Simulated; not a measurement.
## By hand: energy of the reaction between neutral defects in SrO (rock salt, Fm-3m)

We look at the energy of the reaction between neutral defects in SrO (rock salt, Fm-3m). Reaction: cell B + 1/2 N2 (gas) → cell A + 1/2 H2 (gas). Negative: the products are lower in energy.

A: a supercell of 64 sites of SrO (rock salt, Fm-3m) with N on an O site (6 Sr at 2.63 Å); an odd number of electrons; spin state with PBE: net moment 1.0 μB a cell.

B: a supercell of 64 sites of SrO (rock salt, Fm-3m) with H on an O site (6 Sr at 2.71 Å); an odd number of electrons; spin state with PBE: no moments. H on an O site is a donor, and its spare electron is spread over the cell here, not held as a local moment. The reaction energy therefore holds for this cell size and its 2×2×2 k-mesh, not for an isolated defect.

Method: PAW, neutral cells at 0 K with nuclei at rest, on structures from PBE. The program runs with its default PAW set. Other levels take these structures. The lattices are those relaxed with PBE, so at other levels the solids can be strained, which adds to the spread. Larger cells are relaxed from a start prepared with the learned potential CHGNet till forces fall under 0.03 eV/Å, which some starts already meet. A dispersion term (D3(BJ), or D4 for r2SCAN) was computed beside these levels and is taken off wherever the name lacks it. Space groups of crystals are read within 0.01 Å. No search over spin orders was made beyond those shown.

Total energies of the cells in eV, at zero smearing width. They compare only within one column; the weights balance every element.

```tsv
cell	atoms	weight	PBE	PBE+D3(BJ)
A: SrO:N_O	64	+1	-131481.54660	-131496.83675
B: SrO:H_O	64	−1	-131113.50571	-131128.68112
H2 (gas)	2	+1/2	-31.74439	-31.74691
N2 (gas)	2	−1/2	-768.02626	-768.03814
```

PBE: (-131481.54660) − (-131113.50571) + 1/2 × (-31.74439) − 1/2 × (-768.02626) = 0.100 eV.

PBE+D3(BJ): (-131496.83675) − (-131128.68112) + 1/2 × (-31.74691) − 1/2 × (-768.03814) = -0.010 eV.

What follows from the PBE value: Per mole of the reaction as written, 0.100 eV × 96.485 = 9.6 kJ.
